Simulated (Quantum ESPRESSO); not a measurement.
## Quantum ESPRESSO run on SrPd2 (Fd-3m, 6 atoms in the cell): self-consistent single point

Method of the run: PBEsol, GBRV 1.5 ultrasoft (PBESOL) pseudopotentials (plane waves; Quantum ESPRESSO 7.5).

Input as run:

```fortran
&CONTROL
    calculation = 'scf'
    prefix = 'pwscf'
    outdir = './tmp'
    pseudo_dir = './'
    tprnfor = .true.
    tstress = .true.
/
&SYSTEM
    ibrav = 0
    nat = 6
    ntyp = 2
    ecutwfc = 40
    ecutrho = 320
    occupations = 'smearing'
    smearing = 'gauss'
    degauss = 0.0099958
/
&ELECTRONS
    conv_thr = 1.0e-11
    mixing_beta = 0.4
/
ATOMIC_SPECIES
Sr    87.6200  sr_pbesol_v1.uspp.F.UPF
Pd   106.4200  pd_pbesol_v1.4.uspp.F.UPF
ATOMIC_POSITIONS {alat}
Sr    1.0606601718    1.0606601718    1.0606601718
Sr    0.7071067812    0.7071067812    0.7071067812
Pd    0.5303300859    0.1767766953    0.5303300859
Pd    0.1767766953    0.1767766953    0.1767766953
Pd    0.1767766953    0.5303300859    0.5303300859
Pd    0.5303300859    0.5303300859    0.1767766953
K_POINTS {automatic}
7 7 7  0 0 0
CELL_PARAMETERS {bohr}
   0.0000000000     7.4372533792     7.4372533792
   7.4372533792     0.0000000000     7.4372533792
   7.4372533792     7.4372533792     0.0000000000
```

Log, with long lists cut:

```
     Message from routine setup:
     using ibrav=0 with symmetry is DISCOURAGED, use correct ibrav instead
     G-vector sticks info
     --------------------
     sticks:   dense  smooth     PW     G-vecs:    dense   smooth      PW
     Sum        2419    1225    361                79231    27989    4477

     bravais-lattice index     =            0
     lattice parameter (alat)  =      10.5179  a.u.
     unit-cell volume          =     822.7497 (a.u.)^3
     number of atoms/cell      =            6
     number of atomic types    =            2
     number of electrons       =        84.00
     number of Kohn-Sham states=           50
     kinetic-energy cutoff     =      40.0000  Ry
     charge density cutoff     =     320.0000  Ry
     scf convergence threshold =      1.0E-11
     mixing beta               =       0.4000
     number of iterations used =            8  plain     mixing
     Exchange-correlation= SLA  PW   PSX  PSC
                           (   1   4  10   8   0   0   0)

     crystal axes: (cart. coord. in units of alat)
               a(1) = (   0.000000   0.707107   0.707107 )
               a(2) = (   0.707107   0.000000   0.707107 )
               a(3) = (   0.707107   0.707107   0.000000 )

     reciprocal axes: (cart. coord. in units 2 pi/alat)
               b(1) = ( -0.707107  0.707107  0.707107 )
               b(2) = (  0.707107 -0.707107  0.707107 )
               b(3) = (  0.707107  0.707107 -0.707107 )

     ./sr_pbesol_v1.uspp.F.UPF
     Pseudo is Ultrasoft + core correction, Zval = 10.0
     Using radial grid of  883 points,  6 beta functions with:
     Q(r) pseudized with  6 coefficients,  rinner =    1.400   1.400   1.400
                                                       1.400   1.400

     ./pd_pbesol_v1.4.uspp.F.UPF
     Pseudo is Ultrasoft + core correction, Zval = 16.0
     Using radial grid of  887 points,  6 beta functions with:
     Q(r) pseudized with  8 coefficients,  rinner =    1.130   1.130   1.130
                                                       1.130   1.130

     atomic species   valence    mass     pseudopotential
     Sr               10.00    87.62000     Sr( 1.00)
     Pd               16.00   106.42000     Pd( 1.00)

     48 Sym. Ops., with inversion, found (24 have fractional translation)

   Cartesian axes

     site n.     atom                  positions (alat units)
         1        Sr     tau(   1) = (   1.0606602   1.0606602   1.0606602  )
         2        Sr     tau(   2) = (   0.7071068   0.7071068   0.7071068  )
         3        Pd     tau(   3) = (   0.5303301   0.1767767   0.5303301  )
         4        Pd     tau(   4) = (   0.1767767   0.1767767   0.1767767  )
         5        Pd     tau(   5) = (   0.1767767   0.5303301   0.5303301  )
         6        Pd     tau(   6) = (   0.5303301   0.5303301   0.1767767  )

     number of k points=    20  Gaussian smearing, width (Ry)=  0.0100
                       cart. coord. in units 2pi/alat
        k(    1) = (   0.0000000   0.0000000   0.0000000), wk =   0.0058309
        k(    2) = (   0.1010153   0.1010153  -0.1010153), wk =   0.0466472
        k(    3) = (   0.2020305   0.2020305  -0.2020305), wk =   0.0466472
   [... 17 lines left out ...]

     Dense  grid:    79231 G-vectors     FFT dimensions: (  60,  60,  60)

     Smooth grid:    27989 G-vectors     FFT dimensions: (  48,  48,  48)

     Initial potential from superposition of free atoms

     starting charge      81.9384, renormalised to      84.0000

     negative rho (up, down):  4.479E-01 0.000E+00

     Self-consistent Calculation

     iteration #  1     ecut=    40.00 Ry     beta= 0.40
     Davidson diagonalization with overlap
     ethr =  1.00E-02,  avg # of iterations =  2.0

     negative rho (up, down):  4.430E-01 0.000E+00

     total energy              =    -929.96045209 Ry
     estimated scf accuracy    <      12.15317040 Ry

     iteration #  2     ecut=    40.00 Ry     beta= 0.40
     Davidson diagonalization with overlap
     ethr =  1.00E-02,  avg # of iterations =  2.2

     negative rho (up, down):  4.464E-01 0.000E+00

     total energy              =    -934.58454892 Ry
     estimated scf accuracy    <       7.43377183 Ry

     iteration #  3     ecut=    40.00 Ry     beta= 0.40
     Davidson diagonalization with overlap
     ethr =  8.85E-03,  avg # of iterations =  2.0

     negative rho (up, down):  4.474E-01 0.000E+00

     total energy              =    -934.84376273 Ry
     estimated scf accuracy    <       0.95651863 Ry

   [... 9 blocks of this kind left out ...]

     iteration # 13     ecut=    40.00 Ry     beta= 0.40
     Davidson diagonalization with overlap
     ethr =  1.45E-12,  avg # of iterations =  2.0

     negative rho (up, down):  4.535E-01 0.000E+00

     total energy              =    -934.94988782 Ry
     estimated scf accuracy    <          2.7E-10 Ry

     iteration # 14     ecut=    40.00 Ry     beta= 0.40
     Davidson diagonalization with overlap
     ethr =  3.23E-13,  avg # of iterations =  2.0

     negative rho (up, down):  4.535E-01 0.000E+00

     End of self-consistent calculation

          k = 0.0000 0.0000 0.0000 (  3527 PWs)   bands (ev):

   -36.0569 -35.9218 -35.9218 -35.9218 -35.8819 -35.8819 -35.7764 -35.7764
   -35.7764 -35.7375 -35.7375 -35.7375 -21.2503 -21.0892  -3.5309  -3.5309
    -3.5309  -3.0995  -3.0995  -3.0995   7.8891   9.2746   9.7046   9.7046
     9.7046  10.3577  10.3577  10.6883  10.6883  10.6883  12.3574  12.3574
    12.3574  12.4391  12.4391  12.4391  12.4645  12.4645  13.8946  13.8946
    13.8946  14.4132  14.4132  14.9549  14.9549  14.9549  15.5231  16.9562
    16.9562  16.9562

          k = 0.1010 0.1010-0.1010 (  3539 PWs)   bands (ev):

   -36.0474 -35.9189 -35.9176 -35.9176 -35.8795 -35.8795 -35.7813 -35.7813
   -35.7764 -35.7503 -35.7393 -35.7393 -21.2443 -21.0952  -3.5398  -3.5398
    -3.5294  -3.1067  -3.0893  -3.0893   8.0691   9.3955   9.7573   9.7816
     9.7816  10.4051  10.4051  10.6199  10.7182  10.7182  12.2240  12.2240
    12.2736  12.3479  12.3891  12.3891  12.4369  12.4369  13.4308  13.4308
    13.8945  14.3917  14.7663  14.7663  15.0745  15.2693  15.2693  16.8822
    16.8822  17.5959

   [... 18 blocks of this kind left out ...]

     the Fermi energy is    13.8947 ev

!    total energy              =    -934.94988782 Ry
     estimated scf accuracy    <          1.4E-12 Ry
     smearing contrib. (-TS)   =      -0.00196050 Ry
     internal energy E=F+TS    =    -934.94792732 Ry

     The total energy is F=E-TS. E is the sum of the following terms:
     one-electron contribution =    -350.68196498 Ry
     hartree contribution      =     228.60394317 Ry
     xc contribution           =    -160.98406925 Ry
     ewald contribution        =    -651.88583627 Ry

     convergence has been achieved in  14 iterations

     negative rho (up, down):  4.535E-01 0.000E+00

     Forces acting on atoms (cartesian axes, Ry/au):

     atom    1 type  1   force =     0.00000000   -0.00000000    0.00000000
   [... zero for the other atoms too ...]

     Total force =     0.000000     Total SCF correction =     0.000000

     negative rho (up, down):  4.535E-01 0.000E+00
          total   stress  (Ry/bohr**3)                   (kbar)     P=      -30.28
  -0.00020587   0.00000000   0.00000000          -30.28        0.00        0.00
   0.00000000  -0.00020587   0.00000000            0.00      -30.28        0.00
   0.00000000   0.00000000  -0.00020587            0.00        0.00      -30.28

   JOB DONE.
```

The run converged in 14 iterations.

The starting cell comes from a database of computed structures (which also holds hypothetical and non-ambient phases and stackings), without a prior relaxation at this level. Spin polarisation is off. With a pressure of about -3 GPa the cell is away from its equilibrium volume at this level.

Cost on one core of a shared machine: roughly 80 s.
